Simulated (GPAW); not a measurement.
**How far to go with the plane-wave cutoff: ZrO2 (I4mm, 3 atoms in the cell)**

```
CELL_PARAMETERS angstrom
      0.00000     2.55773     2.55773
      2.55773     0.00000     2.55773
      2.55773     2.55773     0.00000
ATOMIC_POSITIONS crystal
  Zr 0.00977 0.00977 0.99023
  O  0.25000 0.25000 0.25000
  O  0.75000 0.75000 0.75000
```

Method: PBE, GPAW PAW datasets PBE (gpaw-data 1.0.1) (plane waves; GPAW).

Base settings: mode = pw; ecut = 950 eV; xc = PBE; kpts = 3 3 3; mesh shift (steps) = 0 0 0; occupations.name = fermi-dirac; occupations.width = 0.01 eV; nbands = -4; convergence.density = 1e-05 e/electron; convergence.bands = -2.

The second cell is the first with its lattice scaled by 0.98.

The mesh stays at the base's, so the ladder's end is converged at best in this setting alone.

Only quantities that move along the ladder and can be compared are tabulated; the gap is left out on so coarse a mesh.

The count of work is k-points × plane waves × bands × iterations; it is no time. 

The starting cell has typed, rounded lattice constants, without a prior relaxation at this level. Its lattice was rescaled by up to half a per cent. One atom was moved a little off its site on purpose.

| ecut | free energy less the last step's (meV/atom) | energy of the compressed cell less the first (meV/atom) | pressure (GPa) | largest difference of a force vector from the last step's (eV/Å) | count of work / last |
|---|---|---|---|---|---|
| 330 eV | 3233.17 | 13.88 | -133.26 | 0.015 | 0.062 |
| 380 eV | 1715.24 | -22.49 | -85.35 | 0.014 | 0.058 |
| 430 eV | 832.43 | 26.81 | -49.91 | 0.012 | 0.090 |
| 475 eV | 426.22 | 29.25 | -30.13 | 0.009 | 0.14 |
| 520 eV | 214.38 | 19.39 | -18.04 | 0.006 | 0.10 |
| 570 eV | 94.92 | 24.65 | -10.06 | 0.002 | 0.17 |
| 665 eV | 17.95 | 24.16 | -3.62 | 0.001 | 0.15 |
| 760 eV | 2.70 | 24.74 | -1.85 | 0.001 | 0.18 |
| 855 eV | 0.81 | 24.74 | -1.51 | 0.001 | 0.27 |
| 950 eV | 0.69 | 24.75 | -1.50 | 0.000 | 0.24 |
| 1045 eV | 0.55 | 24.75 | -1.50 | 0.001 | 0.35 |
| 1140 eV | 0.37 | 24.74 | -1.51 | 0.001 | 0.38 |
| 1280 eV | 0.13 | 24.75 | -1.51 | 0.001 | 0.45 |
| 1425 eV | 0.03 | 24.74 | -1.48 | 0.002 | 0.60 |
| 1660 eV | 0.00 | 24.74 | -1.49 | 0.001 | 0.66 |
| 1900 eV | 0.00 | 24.73 | -1.48 | 0.001 | 0.78 |
| 2280 eV | 0.00 | 24.74 | -1.49 | 0.000 | 1.0 |

Coarsest ecut that holds the forces within 0.01 eV/Å of the last step, with all finer ones: 475 eV, at 0.14 of the last step's count of work; the step before is off by 0.012 eV/Å.

Coarsest ecut that holds the pressure within 0.1 GPa of the last step, with all finer ones: 855 eV, at 0.27 of the last step's count of work; the step before is off by 0.36 GPa.

Coarsest ecut that holds the free energy within 0.5 meV/atom of the last step, with all finer ones: 1140 eV, at 0.38 of the last step's count of work; the step before is off by 0.55 meV/atom.

The energy difference between the two cells stays within 1 meV/atom of the last step's from 570 eV on, the total only from 855 eV on: much of the error is common to both cells and cancels.

At the lowest cutoff the pressure lies 132 GPa under the last step's, the usual sign of Pulay stress in an incomplete plane-wave basis.
